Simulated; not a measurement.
**(Pb,Sn)Se: Pb₅Sn₃Se₈**

A 16-atom cell of (Pb,Sn)Se started in the rock salt structure, site fractions Pb 0.625, Sn 0.375, short-range order -0.07 in the first shell of the mixed sites (0 is random, a negative value favours unlike neighbours), space group R-3m at the end, an ordered arrangement that its symmetry holds.

The mixing enthalpy is taken against the end members in the rock salt type (which need not be the stable form of SnSe), relaxed in the same cell and mesh, with SnSe held in the symmetric form, which may not be a minimum.

The numbers are results of PBE (plane waves to 420 eV, PAW), not measurements. No spin–orbit coupling; with elements this heavy it can move edges by tenths of an eV. Its k-point mesh 4×4×4, Fermi–Dirac width 0.01 eV.

* **volume per atom**: 29.21 Å³
* **Pb–Se bonds**: 3.100 Å on average, from 3.080 to 3.113 (30)
* **Se–Sn bonds**: 3.047 Å on average, from 3.046 to 3.047 (18)
* **mixing enthalpy per site of the mixed sublattice**: 10 meV
* **departure of the mean lattice parameter from Vegard's line**: under 0.15 %, inside the noise of the relaxations
* **PBE gap over the mesh and listed points off it**: closed or nearly so

```
CELL_PARAMETERS angstrom
     -0.00193     6.15832     6.15832
      6.15832    -0.00193     6.15832
      6.15832     6.15832    -0.00193
ATOMIC_POSITIONS crystal
  Pb 0.00000 0.00000 0.00000
  Sn 0.00000 0.00000 0.50000
  Pb 0.00000 0.50000 0.00000
  Pb 0.00000 0.50000 0.50000
  Sn 0.50000 0.00000 0.00000
  Pb 0.50000 0.00000 0.50000
  Pb 0.50000 0.50000 0.00000
  Sn 0.50000 0.50000 0.50000
  Se 0.25001 0.24457 0.25001
  Se 0.25543 0.24999 0.74999
  Se 0.25265 0.75265 0.25265
  Se 0.25001 0.75001 0.74457
  Se 0.74999 0.24999 0.25543
  Se 0.74735 0.24735 0.74735
  Se 0.74457 0.75001 0.25001
  Se 0.74999 0.75543 0.74999
```
